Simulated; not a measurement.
**A computed series for BN: thickness series**

Take BN in the wurtzite structure (space group P6_3mc, No. 186; a = 2.5545 Å, c = 4.2246 Å) as the base. Axes: x lies along a and z along c of the hexagonal cell.

Free-standing slabs (4 atom(s) a layer) normal to the y axis with 15 Å of vacuum; in-plane cell held at bulk, atoms relaxed. The slabs of 1 and 2 layers lose the wurtzite structure and flatten into one and two planar honeycomb sheets, strained by the held cell; those of 3 and 4 layers stay buckled. PBE was run without a dispersion correction, so the distance between the two flat sheets isn't reliable.

All numbers come from PBE, PAW, 420 eV (no spin-orbit coupling).

```json
[
 {"variant": "base", "smallest direct gap": "8.23 eV", "gap character": "–", "thickness between the outermost nuclei": "–"},
 {"variant": "1 layer", "smallest direct gap": "…", "gap character": "…", "thickness between the outermost nuclei": "–"},
 {"variant": "2 layers", "smallest direct gap": "4.66 eV", "gap character": "indirect, k = (0.308, 0, 0) in the run's primitive reciprocal basis → Γ", "thickness between the outermost nuclei": "4.29 Å"},
 {"variant": "3 layers", "smallest direct gap": "4.78 eV", "gap character": "indirect, Γ → U", "thickness between the outermost nuclei": "5.06 Å"},
 {"variant": "4 layers", "smallest direct gap": "4.68 eV", "gap character": "indirect, Γ → X–U (83 % along)", "thickness between the outermost nuclei": "7.26 Å"}
]
```

Problem. What belongs in the blanks?

Solution. 
- 1 layer, smallest direct gap: 4.72 eV
- 1 layer, gap character: indirect, Γ–X (62 % along) → Γ

Gaps are read on the SCF mesh and a high-symmetry path. Whether these cells are dynamically stable was not tested. k-point labels follow each cell's own Brillouin zone.
